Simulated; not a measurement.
**PBE against r2SCAN: Lu, pressure 0.7 GPa**

Start from Lu in the hcp (Mg type) structure (space group P6_3/mmc, No. 194; a = 3.507 Å, c = 5.462 Å).

(Cell as relaxed with PBE.)

Levels (PAW, earlier PAW set): PBE (420 eV, scalar-relativistic without spin-orbit coupling); r2SCAN (500 eV, scalar-relativistic without spin-orbit coupling).

Each level relaxes its own structure.

| base | PBE | r2SCAN |
|---|---|---|
| volume per atom | 29.09 Å³ | 28.99 Å³ |
| lattice parameter a | 3.507 Å | 3.504 Å |
| band gap | zero | zero |

The change: cell and atoms relaxed at a pressure of 0.7 GPa.

| quantity | PBE | r2SCAN |
|---|---|---|
| volume per atom | 28.67 Å³ | … |
| c/a ratio | 1.557 | … |

### Question
Given the PBE results, estimate those of r2SCAN.

### Answer

- volume per atom, r2SCAN: 28.57 Å³
- c/a ratio, r2SCAN: 1.554

PBE's volume per atom lies 0.10 Å³ above r2SCAN's (0.4 %); PBE's c/a ratio lies 0.003 above r2SCAN's. Neither level is exact; r2SCAN is the comparison here, not a measurement.

Load acts through the strain it causes; cell and atoms are relaxed under it. Whether these cells are dynamically stable was not tested.
